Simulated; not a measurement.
**Bi2Se3: pressure series**

The reference is Bi2Se3 in the Bi2Te3 type structure (space group R-3m, No. 166; a = 4.1446 Å, c = 29.2658 Å (hexagonal axes)).

Cell and atoms are relaxed at each pressure.

All numbers come from r2SCAN+rVV10 (PAW, no SOC).

Candidates:
(a) pressure 7.5 GPa
(b) pressure 5 GPa
(c) pressure 0.3 GPa
(d) pressure 1.5 GPa
(e) pressure 10 GPa

Before the change:

```
Property    Value
--------  -------
Band gap  0.60 eV
```

Task: Order them by band gap, highest first.

Result: (c) pressure 0.3 GPa (0.56 eV), (d) pressure 1.5 GPa (0.45 eV), (b) pressure 5 GPa (0.29 eV), (a) pressure 7.5 GPa (0.22 eV), (e) pressure 10 GPa (0.17 eV)

Spin-orbit coupling, missing from these runs, inverts the band edges of Bi2Se3 at Γ, so this order holds for the scalar-relativistic gaps only, and the real gap can change differently with pressure. Load acts through the strain it causes; cell and atoms are relaxed under it. No phonon test of stability was made. Competing high-pressure phases were not computed. A zero or small gap of Bi2Se3 under pressure 7.5 GPa, Bi2Se3 under pressure 5 GPa and Bi2Se3 under pressure 10 GPa can be the functional's error rather than a property of the material.
